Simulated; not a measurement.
Defect: W-vacancy pair (W on one host Ag site, one Ag site vacant) in fcc Ag, neutral cell. The step: direct exchange of W with the vacancy (W-vacancy distance between ideal sites 2.93 Å throughout); the atom moves 3.01 Å along (0.00, 0.51, 0.51) of the unit cell; the moving atom starts with neighbours 5 Ag at 2.86, 6 Ag at 2.89 Å and ends with 5 Ag at 2.86, 6 Ag at 2.89 Å. DFT values are from the program (plane-wave PAW, 420 eV unless said) in a cell of 32 host sites, spin-restricted, static, with no finite-size correction. Forms of the defect that were not tried may lie lower. The start lies 0.19 eV above the lowest site run (PBE). For the PBE band: the saddle point's order was not checked, and it lies on a symmetry element of the cell, where a band can be held.

```
Level                                                                           Forward barrier (eV)  Cost of the band or of the saddle's single point
------------------------------------------------------------------------------  --------------------  ------------------------------------------------
CHGNet universal potential (has no charge state), its own band                                  1.08                                                 -
PBE, a 2×2×2 k-point mesh shifted by half a step, band relaxed                                  1.44                      very roughly 27 core-minutes
PBE, a 4×4×4 k-point mesh shifted by half a step, same geometries                               1.24                           roughly 12 core-minutes
r2SCAN at 500 eV, a 2×2×2 k-point mesh shifted by half a step, same geometries                     ?                       very roughly 4 core-minutes
```

Q: Fill in the missing entries.

A: 
- r2SCAN at 500 eV, a 2×2×2 k-point mesh shifted by half a step, same geometries, Forward barrier (eV): 1.42

The program is a first-principles code.
